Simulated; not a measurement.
## Au: strain along the normal

Au (fcc, Fm-3m, 16.579 Å³/atom and stress up to 0.01 GPa in the relaxed cell) under an equal strain ε in the (111) plane with the normal axis free, as in a coherent film. LDA in a plane-wave DFT program (PAW, default set), 420 eV, 28×28×28 Γ-centred mesh, Fermi-Dirac smearing 0.10 eV.

Here s stands for strain and y for normal strain.

```csv
strain (%),normal strain (%)
-1.25,1.74
-0.83,1.14
-0.42,0.57
0.00,0.00
0.42,-0.56
0.83,-1.11
1.25,-1.69
2.50,?
```

Taking a straight line for y over the 7 complete rows: Means: s 0, y 0.013. About the means, the sum of products is -6.6296 and the sum of squares of s is 4.8556; the slope is their ratio. Least squares gives y = 0.013 - 1.3654·s. Residuals (row less fit): 0.020, -0.006, -0.016, -0.013, 0.000, 0.010, 0.004; standard error 0.014 (degrees of freedom: 5). The slope, about -1.4, is the elastic response of the normal axis.

Q: Estimate the missing y (s = 2.50); what did the run itself give?

A: y = 0.013 - 1.3654 × 2.50 = -3.401%. The calculation gives -3.44%, 0.039% below the prediction (0.8 % of the range of y with this row included). The row lies outside the fitted rows, so this is an extrapolation. From the scatter of the fitted rows alone, a prediction at this place has a standard error of 0.022%, so the miss is 1.8 times that.

A polynomial of degree 2 through the 12 other runs of the series gives -3.35 there, so a quadratic term alone doesn't account for the miss. The normal strain per unit of in-plane strain grows smoothly with the size of the strain under both compression and tension, which takes a cubic term. In a metal these values are sensitive to mesh and smearing; energies are taken to zero smearing, stresses follow the free energy. Spin-orbit coupling is left out, which can shift these values for the heavy elements here. Rows are the converged runs of the series near zero and its far end; series whose fitted rows scatter by over a few per cent of the range, as at a crossing or softening among them, aren't shown in this form, nor equations of state whose B0' disagrees with the runs' pressures. Most that stay on the fit to the last digits aren't either.
